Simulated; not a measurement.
Cells marked so need not be the phases stable at ambient conditions, and some may be hypothetical.

The gap is the functional's own, uncorrected, and κ follows it; spin-orbit coupling is left out. Mid-gap values are interpolated between the computed energies.

A. ZnGeO$_{3}$ (R-3, not sure to be the ambient phase, 10 atoms a cell, 10.1 Å³ an atom, -5 GPa at this level), along the normal of (001)
B. ScAg(PSe3)2 (P-31c, not sure to be the ambient phase, 20 atoms a cell, 23.4 Å³ an atom), along the normal of (001)
C. SrNiF₆ (R-3m, not sure to be the ambient phase, 8 atoms a cell, 12.0 Å³ an atom), along the normal of (100)
D. Mg2Al2Se5 (P-3m1, not sure to be the ambient phase, 9 atoms a cell, 22.9 Å³ an atom), along the normal of (100)

### Question
Put the candidates in order of mid-gap decay constant of the slowest evanescent state, highest first, for r2SCAN run with an electronic-structure code.

### Answer
C (0.42 1/Å), B (0.27 1/Å), A (0.23 1/Å), D (0.16 1/Å)
